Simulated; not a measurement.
Here is the system:

```
CELL_PARAMETERS angstrom
      5.61876     0.00000     0.00000
      0.00000     5.46087     0.00000
      0.00000     0.00000     5.61876
ATOMIC_POSITIONS crystal
  Cs 0.00000 0.00000 0.00000
  Pb 0.50000 0.50000 0.50000
  Cl 0.00000 0.50000 0.50000
  Cl 0.50000 0.50000 0.00000
  Cl 0.50000 0.00000 0.50000
```

No spin polarisation.

Method: PBEsol, without spin-orbit coupling, earlier PAW set. Settings: 6×6×6 k-points, 0.05 eV Fermi–Dirac smearing.

Task: What is the computed space group?

Result: P4/mmm (No. 123).

Task: What is the computed pressure (mean of the normal stresses, compression positive)?

Result: 0.82 GPa.

The cells carry an imposed strain or load. Stability against distortions was not tested. The cell was made from CsPbCl$_{3}$ in the cubic perovskite structure (space group Pm-3m, No. 221) by this change: uniaxial strain ε_yy = −2.81 %. Many cubic perovskites are stable only at high temperature; tilts and polar distortions were not tested. This is not the structure that CsPbCl3 has at room temperature and ambient pressure.
